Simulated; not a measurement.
Start from BeSe in the zinc blende structure (space group F-43m, No. 216; a = 5.129 Å).

Structures relaxed with DFT with PBEsol, PAW potentials and a 420 eV plane-wave cutoff, no spin-orbit coupling.

Base:

Simulated powder pattern, Cu Kα1, λ = 1.54056 Å (kinematic, ideal powder, no thermal factors, no anomalous dispersion; the 10 strongest lines at most, above 2 %, up to 2θ = 90°):

| 2θ (°) | I/Imax (%) | hkl |
|---|---|---|
| 30.16 | 100 | (111) |
| 34.96 | 42 | (200) |
| 50.27 | 40 | (220) |
| 59.75 | 41 | (311) |
| 62.70 | 10 | (222) |
| 73.85 | 6.4 | (400) |
| 81.78 | 17 | (331) |
| 84.39 | 13 | (420) |

One thing is altered: full substitution Be → Li, then cell and atoms are relaxed.

Question: Where do the lines fall after the change?

Answer: 
Simulated powder pattern, Cu Kα1, λ = 1.54056 Å (kinematic, ideal powder, no thermal factors, no anomalous dispersion; the 10 strongest lines at most, above 2 %, up to 2θ = 90°):

```json
[
 {"2θ (°)": "27.26", "I/Imax (%)": "100", "hkl": "(111)"},
 {"2θ (°)": "31.58", "I/Imax (%)": "44", "hkl": "(200)"},
 {"2θ (°)": "45.26", "I/Imax (%)": "41", "hkl": "(220)"},
 {"2θ (°)": "53.64", "I/Imax (%)": "44", "hkl": "(311)"},
 {"2θ (°)": "56.23", "I/Imax (%)": "11", "hkl": "(222)"},
 {"2θ (°)": "65.93", "I/Imax (%)": "6.7", "hkl": "(400)"},
 {"2θ (°)": "72.74", "I/Imax (%)": "18", "hkl": "(331)"},
 {"2θ (°)": "74.95", "I/Imax (%)": "14", "hkl": "(420)"},
 {"2θ (°)": "83.59", "I/Imax (%)": "14", "hkl": "(422)"},
 {"2θ (°)": "89.96", "I/Imax (%)": "14", "hkl": "(333)"}
]
```

The indices refer to each structure's own conventional cell; one index is shown for lines that coincide.

Whether these cells are dynamically stable was not tested. As relaxed here, LiSe is a hypothetical phase, not in the database extracts checked. All final runs are without spin polarisation. An odd electron count without spin: LiSe.
